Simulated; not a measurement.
For GaAsO4 (P3₁21, No. 152), PBE (PAW) gives:

```
Property                    Value
-------------------  ------------
lattice constant a        5.114 Å
lattice parameter c      11.633 Å
cohesive energy      4.49 eV/atom
```

### Question
What does PBE0 (plane waves, PAW) give for the same quantities?

### Answer

- lattice constant a: 5.084 Å (decreases by 0.6 %)
- lattice parameter c: 11.492 Å (shrinks by 1.2 %)
- cohesive energy: 4.29 eV/atom (decreases by 0.20 eV/atom)

Changes are worked out from the printed values.

Unless a cell is named, each level is at its own relaxed cell (PBE 14.64, PBE0 14.29 Å³/atom).

Caveats: the relaxation could not lower the start's symmetry, so the cell can be a saddle point above a distorted one (PBE, PBE0). The program's density-functional and Hartree–Fock values are scalar-relativistic unless marked +SOC, with PAW data made under PBE.
